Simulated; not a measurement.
Worked example: relaxation of cell and atoms of BePd (Pm-3m, 2 atoms in the cell).

Level of theory: PBEsol, default PAW files made with PBE (plane waves).

The change in words: atoms on their sites; basis.ecutwfc: 420 eV → 210 eV; relax: default → cell and atoms. Reference geometry:
```
BePd
1.0
    2.80321     0.00000     0.00000
    0.00000     2.80321     0.00000
    0.00000     0.00000     2.80321
Be Pd
1 1
Cartesian
  0.00000   0.00000   0.05000
  1.40160   1.40160   1.40160
```

Reference input (self-consistent single point, DFT, PBEsol, plane waves, default PAW files made with PBE): basis.ecutwfc = 420 eV; kpoints.mp_grid.grid = 12 12 12; hamiltonian.xc = pbesol; hamiltonian.pseudopotentials = {kind: paw} (the program's default PAW files); scf.occupations.method = fermi_dirac; scf.occupations.width = 0.1 eV. This run's input differs from it in these lines:

Input:
```diff
@@ -6,6 +6,6 @@
   atoms:
-    - { symbol: Be, position: [0.000000, 0.000000, 0.017837] }
+    - { symbol: Be, position: [0.000000, 0.000000, 0.000000] }
     - { symbol: Pd, position: [0.500000, 0.500000, 0.500000] }
 basis:
-  ecutwfc: 420.0 eV
+  ecutwfc: 210.0 eV
 kpoints:
@@ -17,2 +17,4 @@
   occupations: { method: fermi_dirac, width: 0.1 eV }
+relax:
+  cell: {}
 output:
```

Output, abridged:

```
   [... SCF lines of the steps left out ...]
relax step   1: F+E_penalty+E_count = -6989.55963157 eV  Δ(F+E_penalty+E_count) = +0.000e0 eV  max|allowed force component| = 3.106e-30 eV/Å  Δτ_max = 0.0000 Å  P = +5.781 GPa  Ω = 22.027 Å³  (6 SCF iters, dr2 threshold 1.00e-7 eV, accepted)
relax step   2: F+E_penalty+E_count = -6987.94906804 eV  Δ(F+E_penalty+E_count) = +1.611e0 eV  max|allowed force component| = 1.272e-29 eV/Å  Δτ_max = 0.0000 Å  P = -42.933 GPa  Ω = 22.820 Å³  energy of the carried Pulay correction = -1.518e0 eV  (6 [...]
   [... lines left out ...]
relax step  53: F+E_penalty+E_count = -6989.57996886 eV  Δ(F+E_penalty+E_count) = +1.076e-2 eV  max|allowed force component| = 8.332e-30 eV/Å  Δτ_max = 0.0000 Å  P = +0.000 GPa  Ω = 23.431 Å³  energy of the carried Pulay correction = -1.077e-2 eV  [...]
relax step  54: F+E_penalty+E_count = -6989.65963493 eV  Δ(F+E_penalty+E_count) = -7.967e-2 eV  max|allowed force component| = 2.087e-30 eV/Å  Δτ_max = 0.0000 Å  P = +0.045 GPa  Ω = 23.431 Å³  stress off target by 4.47e-2 GPa  SCF on the basis [...]
basis re-selected at this cell: Δ(F+E_penalty+E_count) = -7.967e-2 eV, ΔP = +0.045 GPa vs the last step
the relaxation is at rest under the 48 symmetry operations that the run kept from its start: a minimum is not shown …
Free energy (F): -6989.659635 eV
Internal energy: -6989.635140 eV  (E = F + TS)
E sigma→0 (E₀):  -6989.647387 eV
Entropy (-TS):   -0.024495 eV (-12.248 meV/atom)
Fermi energy:    15.718398 eV
--- Forces (eV/Å), atoms counted from 1 ---
  atom   1  Be    -0.00000000    -0.00000000    -0.00000000
   [... lines left out ...]
  cell:  # Å, volume = 23.4307 Å³
    - [2.8615079441788938, 9.705382904645159e-33, 1.7792282494046144e-33]
    - [9.705382904645159e-33, 2.8615079441788938, 1.2839532962581571e-33]
    - [7.6811502860131555e-34, 1.2839532962581571e-33, 2.8615079441788938]
  atoms:
    - { symbol: Be, position: [-1.456898256467463e-45, -2.7712086347103254e-46, -9.442124546627521e-47] }
    - { symbol: Pd, position: [0.5, 0.5, 0.5] }
```

The run converged.  The full log also holds: “iter 3 did not close the SCF: its close was put off for the readings that it lacked (scf_convergence_deferred on its scf_iter line)”. The full log also holds: “iter 4 did not close the SCF: its close was put off for the readings that it lacked (scf_convergence_deferred on its scf_iter line)”.

Summary of the result:
* **Free energy E − TS (on the zero of these files)**: -6989.6596 eV
* **Fermi level (on the code's own zero)**: 15.72 eV
* **Pressure**: 0.04 GPa
* **Final cell (not converged with the cutoff)**: a = b = c = 2.8615 Å, α = β = γ = 90.00°
* **Final volume per atom**: 11.72 Å³
* **Relaxation steps**: 54

The starting cell comes from a database of computed structures (which also holds hypothetical and non-ambient phases and stackings), without a prior relaxation at this level. Its lattice was rescaled by up to half a per cent. Spin polarisation is off. The relaxation keeps the symmetry of its start, so its end need not be a minimum. The program's pressure includes its estimate of the finite-basis (Pulay) stress. Without the estimate this run gives -293.99 GPa. The cutoff is half the reference run's 420 eV, which is too low here, and the cell's growth from 2.803 to 2.862 Å is an artefact of it, not PBEsol's lattice constant: at 420 eV the reference geometry has a pressure of -0.83 GPa, so that cell would tend to shrink slightly.

Cost on one core of a shared machine: roughly 40 s.
